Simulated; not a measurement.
(Al,In)As: Al3InAs4

A 32-atom cell of (Al,In)As started in the zinc blende structure, site fractions Al 0.750, In 0.250, short-range order -0.06 in the first shell of the mixed sites (0 is random, a negative value favours unlike neighbours), space group Cm at the end.

The mixing enthalpy is taken against the end members in the zinc blende type, relaxed in the same cell and mesh.

Level of theory: PBE (plane waves to 420 eV, PAW). Spin–orbit coupling is left out; PBE gaps are too small against experiment. Its k-point mesh 3×3×3, Fermi–Dirac width 0.01 eV.

The volume per atom is 24.83 Å³, the Al–As bonds is 2.490 Å on average, from 2.465 to 2.527 (48) and the As–In bonds comes out as 2.646 Å on average, from 2.630 to 2.658 (16). The mixing enthalpy per site of the mixed sublattice comes out as 19 meV, the departure of the mean lattice parameter from Vegard's line is -0.2 % and the PBE gap over the mesh and listed points off it comes out as 1.11 eV.

```xyz
32
Lattice="-5.8358 5.8342 5.8358 5.8341 -5.8347 5.8346 5.8362 5.8351 -5.8362" Properties=species:S:1:pos:R:3 pbc="T T T"
Al     5.8604     2.8739    -2.9433
Al     5.8137     0.0042    -0.0713
In     5.8080    -2.9177     2.9404
In     2.9425     5.8331    -2.9441
Al     0.0232    -0.0029     0.0214
Al     2.8884     2.8767     0.0288
Al     2.8958    -0.0029     2.8940
In     5.8114     2.9169     2.9433
Al     2.9375    -2.9240     5.8061
Al    -0.0228     5.8311     0.0678
Al     0.0164     2.9609     2.9008
Al     2.8494     5.8311     2.9400
In     0.0250    -0.0020     5.8109
Al     2.9456     2.9107     5.8138
Al    -2.8473     5.8384     2.9393
Al    -2.9402     2.9733     5.8574
As     1.5348    -1.5542     4.2700
As     7.2699     1.4632     1.2913
As     1.4521     4.3906    -1.2938
As    -1.4579     1.6467     4.3751
As     1.4307     1.4578     1.4865
As     4.2110     4.3906     1.4651
As     4.3028     1.3449     4.4476
As    -4.3037     4.4751     4.4302
As    -1.4661     4.3595     1.4667
As     1.4661     7.2934     1.4511
As     1.4505     4.3595     4.3833
As     4.3037    -4.4898     4.4490
As     1.6243     1.4627     7.3177
As     4.4834     4.2809    -4.4539
As     4.3840     1.4936    -1.4668
As     4.3227    -1.3591     1.3851
```
